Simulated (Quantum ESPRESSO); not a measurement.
Output of a Quantum ESPRESSO run (abridged):

```
     Message from routine setup:
     using ibrav=0 with symmetry is DISCOURAGED, use correct ibrav instead
     G-vector sticks info
     --------------------
     sticks:   dense  smooth     PW     G-vecs:    dense   smooth      PW
     Sum         313     199     73                 6885     3765     723

     bravais-lattice index     =            0
     lattice parameter (alat)  =       4.3275  a.u.
     unit-cell volume          =     109.7188 (a.u.)^3
     number of atoms/cell      =            2
     number of atomic types    =            1
     number of electrons       =         4.00
     number of Kohn-Sham states=            6
     kinetic-energy cutoff     =      40.0000  Ry
     charge density cutoff     =     240.0000  Ry
     scf convergence threshold =      1.0E-11
     mixing beta               =       0.7000
     number of iterations used =            8  plain     mixing
     Exchange-correlation= PBE
                           (   1   4   3   4   0   0   0)

     crystal axes: (cart. coord. in units of alat)
               a(1) = (   0.500000  -0.866025   0.000000 )
               a(2) = (   0.500000   0.866025   0.000000 )
               a(3) = (   0.000000   0.000000   1.563319 )

     reciprocal axes: (cart. coord. in units 2 pi/alat)
               b(1) = (  1.000000 -0.577350  0.000000 )
               b(2) = (  1.000000  0.577350 -0.000000 )
               b(3) = ( -0.000000  0.000000  0.639665 )

     ./Be.pbe-n-rrkjus_psl.1.0.0.UPF
     Pseudo is Ultrasoft + core correction, Zval =  2.0
     Using radial grid of 1041 points,  4 beta functions with:
     Q(r) pseudized with 0 coefficients

     atomic species   valence    mass     pseudopotential
     Be                2.00     9.01220     Be( 1.00)

     24 Sym. Ops., with inversion, found (12 have fractional translation)

   Cartesian axes

     site n.     atom                  positions (alat units)
         1        Be     tau(   1) = (   0.5000000   0.2886751   0.3908297  )
         2        Be     tau(   2) = (   0.5000000  -0.2886751   1.1724891  )

   Crystallographic axes

     site n.     atom                  positions (cryst. coord.)
         1        Be     tau(   1) = (  0.3333333  0.6666667  0.2500000  )
         2        Be     tau(   2) = (  0.6666667  0.3333333  0.7500000  )

     number of k points=   150  Fermi-Dirac smearing, width (Ry)=  0.0073
                       cart. coord. in units 2pi/alat
        k(    1) = (   0.0000000   0.0000000   0.0000000), wk =   0.0008681
        k(    2) = (   0.0000000   0.0000000   0.0710739), wk =   0.0017361
        k(    3) = (   0.0000000   0.0000000   0.1421477), wk =   0.0017361
   [... 147 lines left out ...]

     Dense  grid:     6885 G-vectors     FFT dimensions: (  24,  24,  36)

     Smooth grid:     3765 G-vectors     FFT dimensions: (  18,  18,  30)

     Initial potential from superposition of free atoms

     starting charge       3.9997, renormalised to       4.0000

     Self-consistent Calculation

     iteration #  1     ecut=    40.00 Ry     beta= 0.70
     Davidson diagonalization with overlap

---- Real-time Memory Report at c_bands before calling an iterative solver
            50 MiB given to the printing process from OS
            17 MiB allocation reported by mallinfo(arena+hblkhd)
------------------
     ethr =  1.00E-02,  avg # of iterations =  3.8

     Threshold (ethr) on eigenvalues was too large:
     Diagonalizing with lowered threshold

     Davidson diagonalization with overlap

---- Real-time Memory Report at c_bands before calling an iterative solver
            54 MiB given to the printing process from OS
            22 MiB allocation reported by mallinfo(arena+hblkhd)
------------------
     ethr =  3.78E-05,  avg # of iterations =  8.1

     total energy              =      -5.36984478 Ry
     estimated scf accuracy    <       0.00195780 Ry

     iteration #  2     ecut=    40.00 Ry     beta= 0.70
     Davidson diagonalization with overlap

---- Real-time Memory Report at c_bands before calling an iterative solver
            54 MiB given to the printing process from OS
            22 MiB allocation reported by mallinfo(arena+hblkhd)
------------------
     ethr =  4.89E-05,  avg # of iterations =  1.0

     total energy              =      -5.36988908 Ry
     estimated scf accuracy    <       0.00013984 Ry

     iteration #  3     ecut=    40.00 Ry     beta= 0.70
     Davidson diagonalization with overlap

---- Real-time Memory Report at c_bands before calling an iterative solver
            54 MiB given to the printing process from OS
            22 MiB allocation reported by mallinfo(arena+hblkhd)
------------------
     c_bands:  1 eigenvalues not converged
     ethr =  3.50E-06,  avg # of iterations =  5.4

     total energy              =      -5.36991305 Ry
     estimated scf accuracy    <       0.00000028 Ry

   [... 4 blocks of this kind left out ...]

     iteration #  8     ecut=    40.00 Ry     beta= 0.70
     Davidson diagonalization with overlap

---- Real-time Memory Report at c_bands before calling an iterative solver
            54 MiB given to the printing process from OS
            23 MiB allocation reported by mallinfo(arena+hblkhd)
------------------
     ethr =  6.19E-11,  avg # of iterations =  1.0

     total energy              =      -5.36991893 Ry
     estimated scf accuracy    <          1.8E-10 Ry

     iteration #  9     ecut=    40.00 Ry     beta= 0.70
     Davidson diagonalization with overlap

---- Real-time Memory Report at c_bands before calling an iterative solver
            54 MiB given to the printing process from OS
            23 MiB allocation reported by mallinfo(arena+hblkhd)
------------------
     ethr =  4.47E-12,  avg # of iterations =  2.0

     End of self-consistent calculation

          k = 0.0000 0.0000 0.0000 (   487 PWs)   bands (ev):

    -3.3600   3.5569   8.9887  23.3072  23.3072  26.1224

     occupation numbers
     1.0000   1.0000   0.0000   0.0000   0.0000   0.0000

          k = 0.0000 0.0000 0.0711 (   469 PWs)   bands (ev):

    -3.2532   2.9443   9.8481  23.4030  23.4031  26.0867

     occupation numbers
     1.0000   1.0000   0.0000   0.0000   0.0000   0.0000

   [... 148 blocks of this kind left out ...]

     the Fermi energy is     7.8124 ev

!    total energy              =      -5.36991893 Ry
     estimated scf accuracy    <          4.3E-13 Ry
     smearing contrib. (-TS)   =      -0.00022519 Ry
     internal energy E=F+TS    =      -5.36969374 Ry

     The total energy is F=E-TS. E is the sum of the following terms:
     one-electron contribution =       3.97578476 Ry
     hartree contribution      =       0.00439746 Ry
     xc contribution           =      -3.27071752 Ry
     ewald contribution        =      -6.07915844 Ry

     convergence has been achieved in   9 iterations

     Forces acting on atoms (cartesian axes, Ry/au):

     atom    1 type  1   force =     0.00000000    0.00000000    0.00000000
     atom    2 type  1   force =    -0.00000000   -0.00000000    0.00000000

     Total force =     0.000000     Total SCF correction =     0.000000

          total   stress  (Ry/bohr**3)                   (kbar)     P=      -33.25
  -0.00025219   0.00000000   0.00000000          -37.10        0.00        0.00
   0.00000000  -0.00025219   0.00000000            0.00      -37.10        0.00
   0.00000000   0.00000000  -0.00017367            0.00        0.00      -25.55

   JOB DONE.
```

Q: Reconstruct the input of this run.

A: Other spellings and defaults could give the same log, and not every line can be read from it. The input that was run (DFT, PBE, plane waves, PSlibrary ultrasoft (PBE) pseudopotentials):

```fortran
&control
    calculation = 'scf'
    prefix = 'scf'
    outdir = './tmp'
    pseudo_dir = './'
    verbosity = 'high'
    tprnfor = .true.
    tstress = .true.
/
&system
    ibrav = 0
    nat = 2
    ntyp = 1
    ecutwfc = 40
    ecutrho = 240
    occupations = 'smearing'
    smearing = 'fd'
    degauss = 0.0073499
/
&electrons
    conv_thr = 1.0e-11
/
ATOMIC_SPECIES
Be     9.0122  Be.pbe-n-rrkjus_psl.1.0.0.UPF
ATOMIC_POSITIONS crystal
Be    0.333333333    0.666666667    0.250000000
Be    0.666666667    0.333333333    0.750000000
K_POINTS automatic
16 16 9  0 0 0
CELL_PARAMETERS angstrom
   1.144999999    -1.983198172     0.000000000
   1.144999999     1.983198172     0.000000000
   0.000000000     0.000000000     3.580000000
```

The starting cell has typed, rounded lattice constants, without a prior relaxation at this level. With a pressure of about -3 GPa the cell is away from its equilibrium volume at this level.
